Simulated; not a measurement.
# Thickness series in hypothetical fluorite TaGe2

The parent structure is TaGe2 in the fluorite structure (space group Fm-3m, No. 225; a = 6.230 Å; a hypothetical phase, not in the database extracts checked). Axes: x, y, z lie along the cube axes.

Free-standing slabs (3 atom(s) a layer) normal to [111] with 15 Å of vacuum; in-plane cell held at bulk.

Calculations: Kohn–Sham DFT with the r2SCAN functional, run with PAW and 500 eV plane waves, scalar-relativistic without spin-orbit coupling.

| variant | thickness between the outermost nuclei | change of the spacing d12 from its bulk value of 0.899 Å | change of the spacing d23 from its bulk value of 0.899 Å | shortest interatomic distance |
|---|---|---|---|---|
| base | – | – | – | 2.698 Å |
| 1 layer | 1.90 Å | +5.6 % | – | 2.715 Å |
| 2 layers | 5.41 Å | -27.4 % | +64.6 % | 2.621 Å |
| 3 layers | 9.31 Å | -26.6 % | +52.5 % | 2.624 Å |
| 4 layers | 12.16 Å | -25.3 % | +57.0 % | 2.545 Å |
| 5 layers | 15.93 Å | -22.8 % | +55.3 % | 2.566 Å |
| 6 layers | 18.78 Å | -25.2 % | +57.1 % | 2.549 Å |

No phonon test of stability was made. All final runs are without spin polarisation. An odd electron count without spin: TaGe2. TaGe2 has a high density of states at the Fermi level and may be magnetic at this level.
